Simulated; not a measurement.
## Relaxation of the atoms of a (001) slab of InP (cut from a parent of space group no. 216; 8 atoms in the cell) at several settings

```
InP
1.0
    4.10668     0.00000     0.00000
   -4.10668     4.10668     0.00000
    0.00000     0.00000    24.33190
In P
4 4
Cartesian
  0.00000   0.00000  11.42801
  2.05334   2.05334   8.47599
  0.00000   0.00000  17.33190
  2.05334   2.05334  14.37991
  0.00000   2.05334   9.95199
  2.05334   0.00000   7.00000
  0.00000   2.05334  15.85591
  2.05334   0.00000  12.90401
```

Base: PBE, PAW files. Its settings: kpoints.mp_grid.grid = 5 5 1; hamiltonian.xc = pbe; hamiltonian.pseudopotentials = {kind: paw} (an earlier, softer set of the program's PAW files); scf.occupations.method = methfessel_paxton; scf.occupations.width = 0.0037 Ry; efield.axis = 3; efield.dipole_correction = true.

Each line gives the change from the base single point and the result:

- atoms moved at random; relax: default → atoms; relax.f_tol: default → 0.03 eV/Å: largest force (vector length) 0.007 eV/Å; relaxation steps 9; free energy against the base single point -33.8 meV/atom.
- relax: default → atoms: largest force (vector length) 0.002 eV/Å; relaxation steps 6; free energy against the base single point -19.3 meV/atom. The symmetry of the start (Pmm2) let the atoms move only along the surface normal, so this run ends above those whose random displacements broke the symmetry.
- atoms moved at random; relax: default → atoms; relax.f_tol: default → 0.005 eV/Å: relaxation steps 11; free energy against the base single point -33.8 meV/atom.

The starting cell comes from a database of computed structures (which also holds hypothetical and non-ambient phases and stackings), without a prior relaxation at this level. The slab is cut from that crystal, and its faces are unrelaxed in the base single point. Its lattice was rescaled in the plane by a random factor within 2.5 % of one. Spin polarisation is off, though cut faces can carry moments; the slab shows no gap.

Keys are those of the program.
